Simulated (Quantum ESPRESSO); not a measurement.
## Sensitivity of a calculation on NaF (Fm-3m, 2 atoms in the cell) to its settings

Space group Fm-3m (No. 225); a = b = c = 4.572 Å, α = β = γ = 90.00°

```
atom  site  symmetry       x       y       z
----  ----  --------  ------  ------  ------
Na      4a      m-3m  0.0000  0.0000  0.0000
F       4b      m-3m  0.5000  0.5000  0.5000
```
(The calculation used a cell of 2 atoms; values per cell refer to that cell.)

Base run A: Quantum ESPRESSO with PBEsol, PseudoDojo standard norm-conserving (PBESOL) pseudopotentials, self-consistent single point.

Its settings: ecutwfc = 90 Ry; occupations = fixed; potentials = {Na: Na.upf, F: F.upf}; K_POINTS = automatic 10 10 10 0 0 0; nbnd = 14; conv_thr = 1e-10 Ry; mixing_beta = 0.7.

The starting cell comes from a database of computed structures (which also holds hypothetical and non-ambient phases and stackings), without a prior relaxation at this level.

ΔF is the free energy per atom less that of run A. A dash stands where there is no value to compare (another energy zero or no entropy term, no result, no spin, no clean gap, or a mesh too coarse for one). Absolute energies have different zeros for different potentials, functionals, Hubbard and dispersion terms and are not compared across them.

```csv
run,change,ΔF (meV/atom),pressure (GPa),largest force (eV/Å),gap on the mesh (eV),k-points
A,base,0.00,1.91,0.000,6.418,47
B,K_POINTS: automatic 10 10 10 0 0 0 → automatic 6 6 6 0 0 0,0.00,1.91,0.000,6.418,16
C,occupations: fixed → smearing; nbnd: 14 → default; smearing: default → mp; degauss: default → 0.0018375 Ry,0.00,1.91,0.000,6.418,47
D,ecutrho: default → 900 Ry,0.06,1.91,0.000,6.418,47
E,nosym: default → true,0.00,1.91,0.000,6.418,504
F,conv_thr: 1e-10 Ry → 7.3e-05 Ry,0.02,2.02,0.000,6.412,47
G,tstress: true → default; K_POINTS: automatic 10 10 10 0 0 0 → automatic 4 4 4 0 0 0; input_dft: default → pbe0; nqx1: default → 2; nqx2: default → 2; nqx3: default → 2; and 1 further keys [PBE0 form with exact-exchange fraction 0.15; PBE pseudopotentials; both atoms shifted slightly by the same vector],–,–,0.005,8.371,36
H,startingwfc: default → atomic,0.00,1.91,0.000,6.418,47
I,mixing_beta: 0.7 → 0.5,0.00,1.91,0.000,6.418,47
```

Run F against A: The free energy is nearly the same (within 1 meV/atom), the pressure goes from 1.91 to 2.02 GPa and the gap on the mesh hardly changes (6.418 to 6.412 eV).

Run D against A: The free energy stays essentially unchanged (within 1 meV/atom), the pressure stays at 1.91 GPa and the gap on the mesh stays at 6.418 eV.

Run G against A: The gap on the mesh goes from 6.418 to 8.371 eV. The largest force of 0.005 eV/Å is numerical and no effect of the hybrid: shifting both atoms together leaves the crystal the same, and its forces are zero by symmetry.
